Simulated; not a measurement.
**A computed series for K: element substitutions**

Take K in the bcc (W type) structure (space group Im-3m, No. 229) as the base.

```
K
1.0
   -2.63975     2.63975     2.63975
    2.63975    -2.63975     2.63975
    2.63975     2.63975    -2.63975
K
1
Direct
  0.00000   0.00000   0.00000
```

Each row replaces one element on all its sites; cell and atoms are relaxed.

Levels (PAW, earlier PAW set): PBE (420 eV, no spin-orbit coupling); r2SCAN (500 eV, without spin-orbit coupling).

The base cell above is that of PBE; each level relaxes its own structures.

```
case    volume per atom, PBE  volume per atom, r2SCAN
------  --------------------  -----------------------
K → Rb              91.33 Å³                 94.99 Å³
K → Cs             116.58 Å³                        ?
K → Na              36.92 Å³                        ?
```

Q: Some entries are withheld; estimate them.

A: 
- K → Cs, volume per atom, r2SCAN: 123.54 Å³
- K → Na, volume per atom, r2SCAN: 37.64 Å³

PBE lies below r2SCAN in every row, by 0.71 Å³ to 6.96 Å³. They put the cases in the same order.

Whether these cells are dynamically stable was not tested. All final runs are without spin polarisation.
